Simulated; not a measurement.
Starting geometry of a relaxation of a model of amorphous Si39N52 on silicon (111), as a machine-learned potential (CHGNet) left it. It is a model cell: composition and starting density were chosen by hand.

```
N52Si103
1.0
    7.73575     0.00000     0.00000
    0.00000    13.39871     0.00000
    0.00000     0.00000    22.82519
Si N
103 52
Direct
  0.21013   0.10389   0.01624
  0.96012   0.34780   0.02326
  0.22899   0.57861   0.01350
  0.99485   0.82057   0.01934
  0.68062   0.09875   0.01719
  0.41039   0.35566   0.00537
  0.72810   0.59177   0.01312
  0.47299   0.83946   0.01805
  0.99255   0.98876   0.04188
  0.20381   0.26251   0.05657
  0.97511   0.51130   0.05096
  0.23984   0.74277   0.04979
  0.44849   0.01053   0.04917
  0.68627   0.28384   0.01551
  0.47788   0.50557   0.05000
  0.72959   0.75284   0.05125
  0.98631   0.99779   0.14701
  0.23843   0.25269   0.15742
  0.98718   0.50135   0.15400
  0.23905   0.74806   0.15329
  0.48151   0.00270   0.15228
  0.73023   0.23189   0.14489
  0.48552   0.50028   0.15315
  0.73778   0.74847   0.15345
  0.98978   0.16286   0.18363
  0.23847   0.41928   0.19037
  0.98864   0.66705   0.18849
  0.23512   0.91694   0.18431
  0.48614   0.16534   0.19204
  0.73571   0.41264   0.18220
  0.48964   0.66592   0.18913
  0.73752   0.91738   0.18140
  0.00628   0.17026   0.28644
  0.24618   0.42156   0.29482
  0.99270   0.67074   0.29215
  0.24762   0.92107   0.28669
  0.53564   0.18272   0.29965
  0.74305   0.42451   0.28576
  0.49424   0.67034   0.29313
  0.75428   0.92181   0.28349
  0.20337   0.07175   0.33955
  0.98666   0.33584   0.31885
  0.23934   0.58884   0.32727
  0.00156   0.84030   0.32048
  0.77107   0.08377   0.32147
  0.50690   0.34879   0.33243
  0.74472   0.59085   0.32754
  0.50434   0.84185   0.31743
  0.10521   0.05236   0.43680
  0.06588   0.42539   0.45512
  0.20793   0.56486   0.42607
  0.03691   0.88562   0.41946
  0.54173   0.06607   0.41142
  0.59010   0.38070   0.43614
  0.85730   0.67815   0.45547
  0.54238   0.88372   0.41459
  0.96147   0.19018   0.47559
  0.21800   0.28282   0.47829
  0.93955   0.53611   0.51875
  0.29647   0.84501   0.46793
  0.34998   0.01399   0.49557
  0.86571   0.31972   0.41274
  0.59336   0.55409   0.45407
  0.79203   0.84397   0.46735
  0.86121   0.92868   0.57981
  0.17151   0.47146   0.80550
  0.63558   0.69479   0.57192
  0.07007   0.21792   0.89952
  0.66654   0.12133   0.62086
  0.29671   0.69038   0.50894
  0.87320   0.60992   0.80485
  0.52531   0.82263   0.91920
  0.61508   0.98375   0.83100
  0.69735   0.61933   0.91433
  0.30000   0.64011   0.89790
  0.17493   0.09665   0.76587
  0.69630   0.83757   0.65751
  0.39493   0.43896   0.70316
  0.36713   0.27810   0.82158
  0.22501   0.41056   0.92511
  0.93475   0.63141   0.67897
  0.83206   0.40921   0.87006
  0.96332   0.02894   0.84999
  0.86526   0.28084   0.55762
  0.79728   0.90340   0.93735
  0.08117   0.51614   0.60224
  0.84078   0.01303   0.71794
  0.54000   0.52375   0.81359
  0.66805   0.31976   0.77027
  0.56308   0.64379   0.71291
  0.05514   0.74394   0.88954
  0.27411   0.90794   0.82044
  0.52808   0.25700   0.51502
  0.31534   0.09303   0.88383
  0.21507   0.69646   0.76999
  0.96724   0.21757   0.68729
  0.32057   0.65047   0.64494
  0.52257   0.92705   0.57947
  0.38432   0.21917   0.69358
  0.69404   0.18728   0.88890
  0.22836   0.35497   0.60160
  0.47313   0.99922   0.70814
  0.98451   0.40377   0.69578
  0.85897   0.31160   0.73054
  0.38516   0.33447   0.65806
  0.16096   0.79636   0.81500
  0.45403   0.55096   0.67053
  0.47585   0.88817   0.84939
  0.72501   0.61435   0.51948
  0.68938   0.01450   0.57992
  0.17550   0.99295   0.86769
  0.18125   0.43512   0.73309
  0.72718   0.69788   0.66691
  0.97533   0.04735   0.77455
  0.01243   0.34621   0.91049
  0.90279   0.14341   0.87941
  0.36759   0.71519   0.71436
  0.49000   0.23871   0.76176
  0.50004   0.90152   0.66009
  0.98214   0.82662   0.94116
  0.87353   0.90981   0.67064
  0.10699   0.64604   0.63238
  0.06857   0.64464   0.47783
  0.66040   0.19366   0.96198
  0.74227   0.60489   0.40563
  0.22802   0.53779   0.93584
  0.83665   0.11952   0.67218
  0.30339   0.99165   0.75774
  0.64804   0.99918   0.75588
  0.50712   0.68856   0.90265
  0.30436   0.58422   0.81606
  0.70610   0.30406   0.84609
  0.54917   0.43020   0.76022
  0.39290   0.60119   0.46317
  0.22190   0.15398   0.94190
  0.17267   0.18168   0.71078
  0.66688   0.23111   0.58002
  0.32597   0.29722   0.54432
  0.81822   0.00610   0.99117
  0.87132   0.67271   0.87027
  0.95376   0.48497   0.82068
  0.53649   0.09682   0.86422
  0.65613   0.49926   0.87921
  0.47877   0.11192   0.66556
  0.68327   0.82232   0.58052
  0.02248   0.30749   0.63428
  0.70848   0.19247   0.07091
  0.66062   0.61590   0.77783
  0.00918   0.65491   0.74952
  0.30096   0.39011   0.84914
  0.41293   0.68468   0.57760
  0.89874   0.50589   0.66368
  0.21853   0.18203   0.83112
  0.80485   0.94788   0.86541
  0.41204   0.11502   0.35205
```

The numbers are results of PBE, scalar-relativistic without spin-orbit coupling (plane waves to 420 eV, PAW), not measurements. Sampling: a 2×1×1 Γ-centred mesh; Fermi-Dirac width 0.05 eV; no spin polarisation. The cell may change along c alone.

Bonds are counted up to Si-Si 2.60 Å, Si-N 2.18 Å, N-N 1.70 Å. Two cations that share two anions don't count as bonded, nor two that share one unless they lie closer than Si-Si 2.38 Å.

Q: What does the relaxation do?

A: The energy falls by 65 meV/atom in 25 steps, and the largest force component goes from 2.55 to 0.029 eV/Å. The calculation finished and met its thresholds. The volume changes by -0.0 %, to 2365.5 Å³ (the energy change holds a step of up to some meV/atom where a fresh plane-wave basis is taken at the new cell). Stress components of up to 1.8 GPa stay. Mean coordination at one set of cut-offs (Si-Si bonds included; crystal and film together): Si 3.88 to 3.98, N 3.12 to 3.08. A later run seeded with moments lost them.

Q: How do the atoms move (Å, apart from the cell's own change and a common shift)?

A: 
```
atom      dx     dy     dz
-----  -----  -----  -----
Si61    0.50   1.82  -0.81
Si59   -0.52  -1.23   0.08
Si2    -0.44   0.01   0.72
Si60    0.43   0.27   0.46
Si53    0.30   0.15  -0.54
Si65   -0.05   0.14  -0.57
N155    0.21  -0.11  -0.53
N121    0.03  -0.28   0.46
Si52    0.47   0.21   0.18
Si63    0.28  -0.03   0.33
Si49    0.33   0.25  -0.12
Si79    0.20  -0.20   0.30
Si86   -0.35  -0.18  -0.06
Si55    0.17   0.13   0.33
Si100  -0.36   0.00  -0.15
Si37    0.10   0.14  -0.35
N142   -0.11  -0.34   0.14
Si64    0.28   0.23  -0.13
Si22    0.17   0.17  -0.29
N125    0.26   0.05   0.26
N123    0.29   0.22   0.06
N109    0.02   0.35   0.08
Si29    0.10   0.23  -0.24
Si41    0.13   0.16  -0.25
Si45    0.15   0.24  -0.15
Si47    0.10   0.15   0.27
Si56    0.18   0.26   0.04
Si5    -0.13  -0.15  -0.24
Si33    0.16   0.20  -0.16
N122   -0.13  -0.24  -0.13
N147    0.03  -0.23  -0.18
Si38    0.00   0.23   0.18
N110   -0.22   0.02  -0.20
Si19   -0.07   0.16   0.22
N139   -0.10  -0.20  -0.13
Si93    0.04   0.08   0.24
Si11   -0.09   0.07   0.21
Si10   -0.21   0.10   0.08
Si44    0.09   0.12   0.17
Si27   -0.06   0.18   0.12
N127    0.04  -0.19  -0.09
Si14   -0.15  -0.14  -0.07
N134    0.16  -0.06   0.14
Si8    -0.20   0.00  -0.07
Si35    0.02   0.17   0.13
N108   -0.08  -0.20  -0.03
Si39    0.09   0.14   0.13
N132    0.17   0.00  -0.11
Si30    0.03   0.00   0.20
Si58    0.11   0.13  -0.10
Si50    0.05   0.03  -0.19
N104   -0.05  -0.15  -0.12
N124   -0.14  -0.09  -0.11
Si51    0.06   0.15   0.10
N116   -0.19  -0.04  -0.01
Si1    -0.17   0.10  -0.01
N138    0.02   0.19   0.00
Si67    0.00   0.07   0.18
Si13   -0.17  -0.02  -0.08
Si68   -0.15  -0.06  -0.09
Si85   -0.03  -0.13  -0.13
Si73   -0.07  -0.17  -0.02
Si43    0.06   0.16   0.05
Si3    -0.06  -0.15   0.09
N113   -0.10  -0.11  -0.10
Si84    0.13   0.03   0.11
Si16   -0.12   0.13   0.00
Si96    0.00  -0.17  -0.03
Si48   -0.02   0.16   0.05
Si34    0.03   0.13   0.11
Si97   -0.13  -0.11  -0.02
Si70    0.15   0.07   0.00
Si57    0.15   0.05   0.06
Si26   -0.04   0.12   0.10
N152   -0.08  -0.14   0.01
Si40    0.05   0.15   0.05
Si72   -0.04  -0.13  -0.08
N117   -0.11  -0.11  -0.04
Si21   -0.02   0.14  -0.07
N154   -0.02  -0.12  -0.11
Si87   -0.01  -0.14   0.06
N146    0.01  -0.13  -0.08
Si24   -0.06   0.14   0.03
Si81   -0.07  -0.13   0.00
Si23    0.05   0.03   0.14
Si12   -0.05  -0.13   0.03
N135   -0.14  -0.02  -0.01
Si75   -0.06  -0.13  -0.03
Si82    0.10  -0.08  -0.06
Si18   -0.01   0.14   0.03
N107   -0.11  -0.09   0.01
Si9    -0.07  -0.01  -0.12
Si17   -0.02   0.07  -0.12
Si98   -0.07  -0.12   0.02
Si28    0.00   0.08  -0.12
Si32   -0.02   0.14   0.01
Si90   -0.08  -0.10  -0.04
N137    0.10   0.02   0.09
N130   -0.03  -0.11   0.06
Si7    -0.06   0.05   0.11
Si103  -0.03  -0.13   0.00
Si80    0.05  -0.12  -0.03
N106   -0.06  -0.10   0.06
Si36   -0.05   0.06  -0.10
Si25    0.00   0.07  -0.11
Si94   -0.09  -0.08   0.03
Si6    -0.09  -0.03   0.08
N126   -0.01  -0.09   0.09
Si31    0.02   0.05   0.11
Si42    0.01   0.12   0.01
N111   -0.09  -0.07   0.02
Si15   -0.01  -0.02   0.12
Si62    0.02  -0.11  -0.04
Si88   -0.03  -0.11   0.00
Si71   -0.06  -0.10  -0.02
Si66    0.02  -0.10  -0.03
Si77    0.08   0.01   0.08
N112   -0.01  -0.11  -0.03
N149   -0.05  -0.10  -0.02
N151   -0.02  -0.01   0.10
N105    0.02  -0.10   0.03
N143    0.09  -0.02  -0.06
Si78    0.00  -0.10   0.00
Si92   -0.08  -0.06  -0.01
Si54    0.01  -0.10  -0.01
N153   -0.06  -0.07   0.03
Si99    0.00  -0.08   0.06
Si83   -0.10   0.01   0.00
N148   -0.06  -0.07  -0.03
Si89    0.00  -0.09  -0.03
N145    0.05   0.05   0.06
Si101   0.03   0.00   0.08
Si74    0.03  -0.08   0.00
Si69   -0.02  -0.07  -0.03
Si91   -0.01  -0.03  -0.08
Si76   -0.04  -0.02   0.06
N136    0.00  -0.08   0.00
Si95   -0.05  -0.06  -0.01
N120    0.00  -0.08  -0.01
N131   -0.01  -0.07   0.02
N114   -0.06   0.04   0.02
N129   -0.07  -0.02   0.03
N133    0.01  -0.06  -0.03
N118   -0.02  -0.05   0.05
N128   -0.04  -0.04   0.03
Si20    0.00   0.02   0.06
N140    0.00  -0.06  -0.02
N144   -0.02  -0.05  -0.03
N115    0.03  -0.05  -0.02
N141    0.03  -0.04  -0.02
Si102  -0.04  -0.03   0.01
Si46    0.01   0.04   0.01
N150    0.03  -0.03   0.00
Si4     0.01  -0.04   0.00
N119    0.01  -0.01  -0.01
```
